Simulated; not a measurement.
Output of an unnamed-code run (abridged):

```
WARN dft: RAYON_NUM_THREADS=1 ignored (pool sized by the plan → 1); use --threads N
Pseudopotentials: kind: paw
Pseudopotential: Ca, paw, valence charge 10
Pseudopotential: Bi, paw, valence charge 15
Crystal: 6 atoms, lattice volume = 187.792 Å³
Basis set: ecut = 420 eV, 3649 PW (Γ), exchange–correlation on 120×120×64 points (8 copies of the dense FFT grid, shifted against one another)
Bands: 48, of which v1, the nominal top of the filled ones, is band 40 counted from 1 (39 counted from 0)
Symmetry: 8 space group operations
Space group: Cmcm (ITA 63), of the structure as read, at distance tolerance 5.7e-5 Å
k-points: 27 of 125
PAW frozen core: Ca, regenerated for the run's functional, and the local potential with it
PAW frozen core: Bi, regenerated for the run's functional, and the local potential with it
Initial density: superposition of atomic densities (chi_scale 0.1, normalization cell, long waves kept (reshape's long-wave potential 0.15 eV rms))
Initial wavefunctions: pseudopotential atomic-orbital guess
Eigensolver: davidson
Functional: x = pbesol(κ = 0.804, μ = 0.12345679012345678), c = pbesol(β = 0.046)
SCF iter   1: F=—  HF=-52572.944029 eV  |F-HF|=—  |Δ(HF+E_count)|=         —  Δρ=5.35e-2  dr2=2.12e1  ethr=3.10e-3  ⟨swp⟩=11.1  Hψ=6451  notcnv=0
all-band conjugate gradients solve this SCF's bands
preconditioner: auto → Kerker (q_TF=auto, 2.367 Å⁻¹)
SCF iter   2: F=—  HF=-52569.641323 eV  |F-HF|=—  |Δ(HF+E_count)|=    3.30e0  S|Δr|=    0.00e0  Δρ=1.87e-2  dr2=3.63e0  ethr=3.10e-3  ⟨swp⟩=3.8  Hψ=3012  notcnv=0  defer=57
preconditioner: auto → Resta (q_TF=auto, 2.367 Å⁻¹)
SCF iter   3: F=—  HF=-52568.939301 eV  |F-HF|=—  |Δ(HF+E_count)|=   7.02e-1  S|Δr|=    0.00e0  Δρ=6.76e-3  dr2=3.15e-1  ethr=3.10e-3  ⟨swp⟩=4.3  Hψ=1998  notcnv=0  defer=56
SCF iter   4: F=—  HF=-52568.875835 eV  |F-HF|=—  |Δ(HF+E_count)|=   6.35e-2  S|Δr|=    0.00e0  Δρ=3.15e-3  dr2=9.30e-2  ethr=3.94e-4  ⟨swp⟩=3.1  Hψ=1930  notcnv=0  defer=63
SCF iter   5: F=—  HF=-52568.859149 eV  |F-HF|=—  |Δ(HF+E_count)|=   1.67e-2  S|Δr|=    0.00e0  Δρ=7.81e-4  dr2=1.41e-3  ethr=1.16e-4  ⟨swp⟩=2.9  Hψ=1630  notcnv=0  defer=61
SCF iter   6: F=—  HF=-52568.859213 eV  |F-HF|=—  |Δ(HF+E_count)|=   6.46e-5  S|Δr|=    0.00e0  Δρ=2.14e-4  dr2=1.22e-4  ethr=1.76e-6  ⟨swp⟩=2.1  Hψ=1579  notcnv=0  defer=61
SCF iter   7: F=—  HF=-52568.859217 eV  |F-HF|=—  |Δ(HF+E_count)|=   4.27e-6  S|Δr|=    0.00e0  Δρ=3.76e-5  dr2=3.33e-6  ethr=1.53e-7  ⟨swp⟩=3.1  Hψ=2299  notcnv=0  defer=60
SCF iter   8: F=—  HF=-52568.859281 eV  |F-HF|=—  |Δ(HF+E_count)|=   6.35e-5  S|Δr|=    0.00e0  Δρ=9.52e-6  dr2=2.43e-7  ethr=4.16e-9  ⟨swp⟩=2.1  Hψ=1724  notcnv=0  defer=60
SCF iter   9: F=-52568.859281 eV  HF=-52568.859281 eV  |F-HF|=1.96e-9  |Δ(HF+E_count)|=   4.19e-9  S|Δr|=    0.00e0  Δρ=1.89e-6  dr2=6.42e-9  ethr=1.25e-10  ⟨swp⟩=13.8  Hψ=6220  notcnv=0
SCF 1 converged in 9 iterations: F = -52568.859281 eV  dr2 = 6.42e-9
SCF converged after 9 iterations
Stability not checked (fill_not_monotonic)
Free energy (F): -52568.859281 eV
Harris-Foulkes:  -52568.859281 eV  (|F-HF|=1.96e-9)
Internal energy: -52568.859323 eV  (E = F + TS)
E sigma→0 (E₀):  -52568.859295 eV
Entropy (-TS):   0.000042 eV (0.007 meV/atom)
Fermi energy:    9.851212 eV
--- Per-component energies (eV) ---
  E_band       = -662.678247
  E_kinetic    = 1527.466357
  E_local      = -6640.670572  (includes V_loc(G=0)·N_el)
  E_nonlocal   = 1822.084859
  E_hartree    = 2399.437722
  E_xc         = -854.224929
  E_vxc        = -839.275810  (∫ρ·V_xc dr)
  E_paw        = -43727.449096  (= ΣΔE_a)
  E_vpaw       = -1331.159503  (= ΣTr[D̂ρ^β])
  E_aug_tail   = 0.000797  (compensation charges beyond the density's cutoff)
  E_ewald      = -7096.101227
  E_core_change = 0.596766  (= ΣΔE_core)
  E_smearing   = 0.000042  (= −TS)
  E_closure    = 0.000000  (closes the sum)
  Σ components = -52568.859281   (vs F -52568.859281, Δ=0.00e0)
--- Forces (eV/Å), atoms counted from 1 ---
  atom   1  Ca     0.00000000    -0.03190702     0.00000000
  atom   2  Ca     0.00000000     0.03190702     0.00000000
  atom   3  Bi     0.00000000    -0.10318552     0.00000000
  atom   4  Bi     0.00000000     0.10318552     0.00000000
  atom   5  Bi     0.00000000    -0.07762282     0.00000000
  atom   6  Bi     0.00000000     0.07762282     0.00000000
  max |Σ_I F_I| component: 1.39e-17 eV/Å
--- Stress (GPa, compression-positive) ---
       -1.567898       0.000000       0.000000
        0.000000      -2.124439       0.000000
        0.000000       0.000000      -1.195588
  P = ⅓ Tr σ = -1.6293 GPa (-16.293 kbar)
  The stress holds the Pulay correction. Without it, at fixed plane waves, as pw.x and ABINIT print it: P = -1.6376 GPa
--- Band table (eV; the first three rows and the last of 27) ---
  k-point 0: bands = ["-31.3851", "-31.3830", "-12.9160", "-12.8397", "-12.7432", "-12.7157", "-12.7111", "-12.7084", "-12.7004", "-12.6760", "-12.6590", "-12.6551", "-12.6502", "-12.5945", "-12.5859", "-12.5424", "-12.5380", "-12.5075", "-12.4985", [...]
  k-point 1: bands = ["-31.3847", "-31.3830", "-12.8983", "-12.8262", "-12.7585", "-12.7279", "-12.7201", "-12.7184", "-12.7075", "-12.6906", "-12.6508", "-12.6501", "-12.6425", "-12.6072", "-12.5538", "-12.5504", "-12.5298", "-12.5026", "-12.4898", [...]
  k-point 2: bands = ["-31.3838", "-31.3832", "-12.8497", "-12.7923", "-12.7895", "-12.7840", "-12.7729", "-12.7524", "-12.6738", "-12.6521", "-12.6438", "-12.6308", "-12.6214", "-12.5987", "-12.5658", "-12.5221", "-12.5164", "-12.5118", "-12.5112", [...]
  k-point 26: bands = ["-31.3838", "-31.3832", "-12.8495", "-12.7921", "-12.7916", "-12.7832", "-12.7731", "-12.7530", "-12.6705", "-12.6519", "-12.6435", "-12.6296", "-12.6208", "-12.6020", "-12.5662", "-12.5244", "-12.5160", "-12.5124", [...]
```

The structure:

```xyz
6
Lattice="2.3891 -8.6203 0.0000 2.3891 8.6203 0.0000 0.0000 0.0000 4.5592" Properties=species:S:1:pos:R:3 pbc="T T T"
Ca     2.3891    -6.8709     3.4194
Ca     2.3891     6.8709     1.1398
Bi     2.3891    -1.1000     3.4194
Bi     2.3891     1.1000     1.1398
Bi     2.3891     4.2093     3.4194
Bi     2.3891    -4.2093     1.1398
```

Q: What input produced this log?

A: Other spellings and defaults could give the same log, and not every line can be read from it. The input that was run (DFT, PBEsol, plane waves, PAW files made with PBE):

Unnamed-code input:
```yaml
crystal:
  lattice:
    - [2.38911000, -8.62033500, 0.00000000]
    - [2.38911000, 8.62033500, 0.00000000]
    - [0.00000000, 0.00000000, 4.55919000]
  atoms:
    - { symbol: Ca, position_ang: [2.38911000, -6.87092422, 3.41939250] }
    - { symbol: Ca, position_ang: [2.38911000, 6.87092422, 1.13979750] }
    - { symbol: Bi, position_ang: [2.38911000, -1.09995475, 3.41939250] }
    - { symbol: Bi, position_ang: [2.38911000, 1.09995475, 1.13979750] }
    - { symbol: Bi, position_ang: [2.38911000, 4.20930958, 3.41939250] }
    - { symbol: Bi, position_ang: [2.38911000, -4.20930958, 1.13979750] }
basis:
  ecutwfc: 420.0
kpoints:
  mp_grid: { grid: [5, 5, 5] }
hamiltonian:
  xc: pbesol
  pseudopotentials: { paw: { folder: ./paw }, kind: paw }
scf:
  occupations: { method: cold, width: 0.1 }
output:
  forces: true
  eigenvalues: true
  stress: true
```

The starting cell comes from a database of computed structures (which also holds hypothetical and non-ambient phases and stackings), without a prior relaxation at this level. Spin-orbit coupling is off. The unnamed code's pressure includes its estimate of the finite-basis (Pulay) stress.

The unnamed code is a quantum-chemistry and plane-wave program.
